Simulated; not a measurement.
Alloy series in GaAs

Take GaAs in the zinc blende structure (space group F-43m, No. 216; a = 5.659 Å) as the base.

The other end (x = 1) is GaP in the zinc blende structure (space group F-43m, No. 216): 20.11 Å³/atom, gap 1.45 eV.

P replaces a fraction x of As; each row is one arrangement (x, atoms in the cell, starting space group or random), fully relaxed.

Calculations: PBEsol (PAW, no spin-orbit coupling).

Notes on the quantities. deviation of the volume from the linear: Vegard-type) interpolation.

| change | mixing energy | deviation of the volume from the linear | band gap |
|---|---|---|---|
| base | – | – | 0.42 eV |
| x(P) = 0.25, 8 atoms, P-4m2 | +6 meV/atom | -0.1 % | 0.73 eV |
| x(P) = 0.75, 8 atoms, Cm | +5 meV/atom | -0.2 % | 1.32 eV |
| x(P) = 0.75, 8 atoms, Amm2 | +7 meV/atom | -0.1 % | (withheld) |

**Question.** Complete the table.

**Answer.** 
- x(P) = 0.75, 8 atoms, Amm2, band gap: 1.25 eV

Each cell is one ordered arrangement of few atoms, which overstates ordering effects compared with a random alloy. No phonon test of stability was made.
